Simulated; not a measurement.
The reference is AgI in the rock salt structure (space group Fm-3m, No. 225; a = 6.0312 Å; a model cell, its experimental status unchecked). Axes: x, y, z lie along the cube axes.

Levels (PAW): PBE-D3(BJ) (420 eV, without spin-orbit coupling); PBE+SOC (420 eV, noncollinear with spin-orbit coupling).

Its gap is 0.55 eV with PBE-D3(BJ) and 0.31 eV with PBE+SOC.

It is then changed as follows: tensile biaxial strain of 1.12 % in the plane normal to [001], as in epitaxy on a mismatched substrate; the out-of-plane cell vector and the atoms relax.

With PBE-D3(BJ) the gap becomes 0.49 eV.

If the PBE+SOC correction stayed the same, what would the PBE+SOC gap be, and what does the PBE+SOC run give?

A rigid correction of -0.24 eV gives 0.25 eV. The PBE+SOC run gives 0.30 eV, so the correction itself changes by +0.05 eV.

Single points use the geometry relaxed with PBE-D3(BJ). Differences between runs with and without spin-orbit coupling are approximate. Spin-orbit coupling, missing from the scalar runs, can matter with I. No phonon test of stability was made. The base started in Pnma and relaxed to Fm-3m at this level. This is not the structure that AgI has at room temperature and ambient pressure.
